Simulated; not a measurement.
# NbAs: response to strain

Start from NbAs (space group I4_1md, No. 109; a = 3.474 Å, c = 11.749 Å; relaxed with 0.1 eV smearing). Axes: x, y, z lie along a, b, c of the conventional cell.

Strains are applied to the cell and any free atomic positions relax.

Level of theory: PBE, PAW, 420 eV (without spin-orbit coupling).

Notes on the quantities. energy relative to the base: free energy F; pressure: mean of the normal stresses, compression positive.

```csv
case,energy relative to the base,pressure,space group,shortest interatomic distance
base,0 meV/atom,0.0 GPa,I4_1md (No. 109),2.631 Å
isotropic strain −5.84 %,+0.340 eV/atom,43.8 GPa,I4_1md (No. 109),2.481 Å
isotropic strain +4.36 %,+133 meV/atom,-15.6 GPa,I4_1md (No. 109),2.740 Å
uniaxial strain ε_yy = +0.56 %,+0.5 meV/atom,-0.9 GPa,Imm2 (No. 44),2.634 Å
tensor shear ε_xz = +1.77 %,…,0.1 GPa,Cm (No. 8),…
```

Task: Some entries are withheld; estimate them.

Result: 
- tensor shear ε_xz = +1.77 %, energy relative to the base: +6.2 meV/atom
- tensor shear ε_xz = +1.77 %, shortest interatomic distance: 2.606 Å

Whether these cells are dynamically stable was not tested. All final runs are without spin polarisation.
